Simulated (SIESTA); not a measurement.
# A short convergence ladder for C (P3m1, 4 atoms in the cell)

```
C
1.0
    1.23369    -2.13681     0.00000
    1.23369     2.13681     0.00000
    0.00000     0.00000     6.73013
C
4
Cartesian
  0.00000   0.00000   1.73253
  0.00000   0.00000   5.04760
  1.23369   0.71227   1.68253
  1.23369  -0.71227   5.04760
```

Base method: GGA PBEsol, numerical atomic orbitals DZP, PseudoDojo PBEsol standard norm-conserving potentials (rewritten from UPF to PSML) in SIESTA.

Base settings: XC.functional = GGA; XC.authors = PBEsol; potentials = PseudoDojo PBEsol standard; PAO.BasisSize = DZP; PAO.EnergyShift = 0.01 Ry; MeshCutoff = 400 Ry; kgrid.MonkhorstPack = 7 7 3; OccupationFunction = MP; OccupationMPOrder = 0; ElectronicTemperature = 0.1 eV.

**The width of Gaussian smearing**

The mesh stays at the base's, so the ladder's end is converged at best in this setting alone.

The crystal is graphite, whose bands meet at the Fermi level along the Brillouin zone's edge through K. The 7 7 3 mesh has no points on that edge, so at narrow widths the smearing finds no states to act on and the free energy stops moving. That flatness belongs to this mesh and doesn't show convergence for graphite on a dense one.

Only the free energy is tabulated.

| ElectronicTemperature | free energy less the last step's (meV/atom) |
|---|---|
| 1 eV | -2.55 |
| 0.5 eV | -0.01 |
| 0.2 eV | 0.00 |
| 0.02 eV | 0.00 |

On this mesh, widest ElectronicTemperature that holds the free energy within 2 meV/atom of the last step, with all finer ones: 0.5 eV; the step before is off by 2.6 meV/atom.

On the base run: the starting cell has typed, rounded lattice constants, without a prior relaxation at this level. Its lattice was rescaled by up to half a per cent. One atom was moved a little off its site on purpose. Values carry the incompleteness of an atom-centred basis. In the base run, with a pressure of about 7 GPa the cell is away from its equilibrium volume at this level.
